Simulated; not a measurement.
Worked example: zone-centre phonon calculation of Ag₃Sb (Pmmn, 8 atoms in the cell).

Method of the run: LDA (PW92), default PAW files made with PBE (plane waves).

```yaml
crystal:
  lattice:
    - [4.85000, 0.00000, 0.00000]
    - [0.00000, 5.99000, 0.00000]
    - [0.00000, 0.00000, 5.24000]
  atoms:
    - { symbol: Ag, position: [0.00000, 0.25000, 0.16700] }
    - { symbol: Ag, position: [0.00000, 0.75000, 0.16700] }
    - { symbol: Ag, position: [0.50000, 0.75000, 0.83300] }
    - { symbol: Ag, position: [0.50000, 0.25000, 0.83300] }
    - { symbol: Sb, position: [0.00000, 0.00000, 0.66700] }
    - { symbol: Sb, position: [0.50000, 0.50000, 0.33300] }
    - { symbol: Ag, position: [0.50000, 0.00000, 0.33300] }
    - { symbol: Ag, position: [0.00000, 0.50000, 0.66700] }
```

Reference input (self-consistent single point, DFT, PBEsol, plane waves, default PAW files made with PBE): basis.ecutwfc = 420 eV; kpoints.mp_grid.grid = 6 5 5; hamiltonian.xc = pbesol; hamiltonian.pseudopotentials = {kind: paw} (the program's default PAW files); scf.occupations.method = gaussian; scf.occupations.width = 0.2 eV. This run's input differs from it in these lines:

Input:
```diff
@@ -16,3 +16,3 @@
 basis:
-  ecutwfc: 420.0
+  ecutwfc: 295.0
 kpoints:
@@ -20,3 +20,3 @@
 hamiltonian:
-  xc: pbesol
+  xc: lda
   pseudopotentials: { kind: paw }
@@ -24,6 +24,4 @@
   occupations: { method: gaussian, width: 0.2 }
-output:
-  forces: true
-  eigenvalues: true
-  stress: true
+phonons:
+  method: dfpt
```

The program printed (abridged):

```
SCF iter   1: F=—  HF=-57418.992297 eV  |F-HF|=—  |Δ(HF+E_count)|=         —  Δρ=1.65e-2  dr2=2.70e-1  ethr=1.77e-3  ⟨swp⟩=5.4  Hψ=16499  notcnv=0  defer=10
all-band conjugate gradients solve this SCF's bands
preconditioner: auto → Kerker (q_TF=auto, 2.703 Å⁻¹)
SCF iter   2: F=—  HF=-57418.896311 eV  |F-HF|=—  |Δ(HF+E_count)|=   9.60e-2  Δρ=4.04e-3  dr2=9.12e-3  ethr=1.87e-4  ⟨swp⟩=2.6  Hψ=9213  notcnv=0  defer=11
   [... lines left out ...]
SCF iter   8: F=—  HF=-57418.894711 eV  |F-HF|=—  |Δ(HF+E_count)|=   3.09e-8  Δρ=2.12e-6  dr2=1.52e-8  ethr=1.06e-10  ⟨swp⟩=2.0  Hψ=5966  notcnv=0  defer=11
SCF iter   9: F=—  HF=-57418.894711 eV  |F-HF|=—  |Δ(HF+E_count)|=   3.82e-9  Δρ=5.05e-7  dr2=7.72e-10  ethr=1.05e-11  ⟨swp⟩=2.0  Hψ=6029  notcnv=0  defer=11
SCF iter  10: F=—  HF=-57418.894711 eV  |F-HF|=—  |Δ(HF+E_count)|=  2.04e-10  Δρ=1.65e-7  dr2=5.43e-11  ethr=1.00e-12  ⟨swp⟩=2.2  Hψ=6048  notcnv=0  defer=11
SCF iter  11: F=-57418.894711 eV  HF=-57418.894711 eV  |F-HF|=1.46e-11  |Δ(HF+E_count)|=  1.46e-11  Δρ=7.38e-8  dr2=9.27e-12  ethr=1.00e-12  ⟨swp⟩=10.3  Hψ=22650  notcnv=0
SCF 1 converged in 11 iterations: F = -57418.894711 eV  dr2 = 9.27e-12
DFPT response loops at Γ: preconditioner auto → Kerker (q_TF=auto, 2.703 Å⁻¹) (partly filled bands, converged f_vac=0.000) …
Free energy (F): -57418.894711 eV
Internal energy: -57418.851086 eV  (E = F + TS)
E sigma→0 (E₀):  -57418.872898 eV
Entropy (-TS):   -0.043625 eV (-5.453 meV/atom)
Fermi energy:    15.867357 eV
--- Phonons (Γ-DFPT): 9 representative perturbations + reference, on 52 of 150 k-points (Σ response iterations 30) ---
  k mesh reduced under 2 symmetry operations, with k and −k counted as one. Each operation leaves every solved displacement unchanged or reverses it
  ASR residual: 2.626e-4 → 0.000e0 eV/Å²; symmetrization residual: 9.634e-5 eV/Å²
  ASR residual per site (eV/Å²): 1.08e-4 1.08e-4 1.08e-4 1.08e-4 2.63e-4 2.63e-4 2.01e-4 2.01e-4
  Γ frequencies (cm⁻¹): 0.00 0.00 0.00 41.92 51.74 58.10 58.35 60.38 63.19 63.30 64.39 71.05 73.04 77.73 82.92 87.70 88.24 99.12 99.61 101.17 108.82 116.73 127.12 129.42
  non-analytic LO–TO correction: not included (Born effective charges unavailable; polar crystals: no LO–TO splitting at Γ)
```

The run converged in 11 iterations. 

Summary of the result:
```
Property                                                                                                                                              Value
--------------------------------------------------------  -------------------------------------------------------------------------------------------------
Free energy E − TS (on the zero of these files)                                                                                              -57418.8947 eV
Fermi level (on the code's own zero)                                                                                                               15.87 eV
Zone-centre frequencies (cm⁻¹; negative means imaginary)  0, 0, 0, 42, 52, 58, 58, 60, 63, 63, 64, 71, 73, 78, 83, 88, 88, 99, 100, 101, 109, 117, 127, 129
```

The starting cell comes from a database of published, mostly measured structures (it also holds non-ambient and calculated ones), without a prior relaxation at this level. The cutoff lies below the one recommended for these files.

Cost on one core of a shared machine: roughly 8 min.
